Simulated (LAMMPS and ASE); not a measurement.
Interatomic potentials scored against PBE on 5 thermal frames of MoSi2 (c11b), 54 atoms, from DFT MD at 300 K and 4 GPa (started from the crystal; by its diffusion the run was solid).

Reference: DFT, PBE, plane waves, the unnamed code's default PAW set, run with the unnamed code on a 2x2x2 k-point mesh shifted by half a step, whose own sampling error enters the misses (most for metals); rms force 0.61 eV/Å, static pressure 3.7 GPa, which carries the basis error of a finite cutoff. Potentials ran in LAMMPS and ASE. The MPtrj networks were trained on PBE and PBE+U, and their training set holds relaxations of crystals, many of these compositions among them. Potentials trained on another functional, or fitted to measurement, also carry the gap between that and the reference.

- SevenNet-0: SevenNet-0, trained on MPtrj
- CHGNet r2SCAN: CHGNet transfer-learned on r2SCAN data
- CHGNet 0.3.0: CHGNet 0.3.0, trained on MPtrj (PBE and PBE+U)
- SevenNet-l3i5: SevenNet-l3i5, trained on MPtrj

```
potential      force RMSE (eV/Å)  RMSE over rms force  force correlation  relative energy RMSE (meV/atom)  static pressure miss (GPa)
-------------  -----------------  -------------------  -----------------  -------------------------------  --------------------------
SevenNet-l3i5               0.20                 0.33               0.94                             0.45                        +0.6
SevenNet-0                  0.26                 0.44               0.94                              1.0                        +0.6
CHGNet 0.3.0                0.39                 0.64               0.89                              1.4                        +1.3
CHGNet r2SCAN               0.50                 0.82               0.77                              1.4                        -3.0
```
